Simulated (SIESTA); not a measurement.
**Short convergence ladders for AlN (P6_3mc, 4 atoms in the cell)**

```
CELL_PARAMETERS angstrom
      1.54723    -2.67987     0.00000
      1.54723     2.67987     0.00000
      0.00000     0.00000     4.95510
ATOMIC_POSITIONS crystal
  Al 0.66667 0.33333 0.50000
  Al 0.33333 0.66667 0.00000
  N  0.66667 0.33333 0.88200
  N  0.33333 0.66667 0.38200
```

Base method: GGA PBE, numerical atomic orbitals DZP, PseudoDojo PBE standard norm-conserving potentials (rewritten from UPF to PSML) (SIESTA).

Base settings: XC.functional = GGA; XC.authors = PBE; potentials = PseudoDojo PBE standard; PAO.BasisSize = DZP; PAO.EnergyShift = 0.01 Ry; MeshCutoff = 350 Ry; kgrid.MonkhorstPack = 4 4 2; OccupationFunction = FD; ElectronicTemperature = 580.23 K; MaxSCFIterations = 150.

Core times come from one kind of shared machine, to one figure; runs under 30 s give none.

**The force threshold of a relaxation**

On AlN (P3m1, 4 atoms in the cell): one atom moved by 0.15 angstrom.

In this ladder: MD.TypeOfRun = FIRE; MD.Steps = 40.

The mesh stays at the base's, so the ladder's end is converged at best in this setting alone.

Only quantities that move along the ladder and can be compared are tabulated; the gap is left out on so coarse a mesh.

```tsv
MD.MaxForceTol	free energy less the last step's (meV/atom)	largest force left (eV/Å)	relaxation steps	core time / last (rough)
0.2 eV/Ang	0.11	0.1158	6	0.2
0.1 eV/Ang	0.02	0.0496	13	0.5
0.05 eV/Ang	0.02	0.0496	13	0.4
0.02 eV/Ang	0.00	0.0163	25	0.7
0.005 eV/Ang	0.00	0.0026	27	1
0.001 eV/Ang	0.00	0.0006	39	1
```

Coarsest MD.MaxForceTol that holds the largest force left within 0.01 eV/Å of the last step, with all finer ones: 0.005 eV/Ang; the step before is off by 0.016 eV/Å.

Coarsest MD.MaxForceTol that holds the free energy within 0.05 meV/atom of the last step, with all finer ones: 0.1 eV/Ang; the step before is off by 0.11 meV/atom.

**The size of the supercell around a displaced atom**

On AlN (P6_3mc, 4 atoms in the cell), and larger cells.

Steps: 1 x 1 x 1 supercell, one Al atom moved by 0.02 angstrom along z; 2 x 1 x 1 supercell, one Al atom moved by 0.02 angstrom along z; and so on, with the mesh thinned in proportion.

Only quantities that move along the ladder and can be compared are tabulated.

| atoms | largest change of a force by the displacement (eV/Å) | core time / last (rough) |
|---|---|---|
| 4 | 0.4737 | 0.1 |
| 8 | 0.4362 | 0.2 |
| 16 | 0.4172 | 0.4 |
| 32 | 0.4514 | 1 |

Smallest size that holds the largest change of a force by the displacement within 0.005 eV/Å: not settled: the last two steps still differ by 0.034 eV/Å, over half the tolerance, so the ladder does not show it.

On the base run: the starting cell has typed, rounded lattice constants, without a prior relaxation at this level. Its lattice was rescaled by up to half a per cent. Values carry the incompleteness of an atom-centred basis. In the base run, with a pressure of about 9 GPa the cell is away from its equilibrium volume at this level.
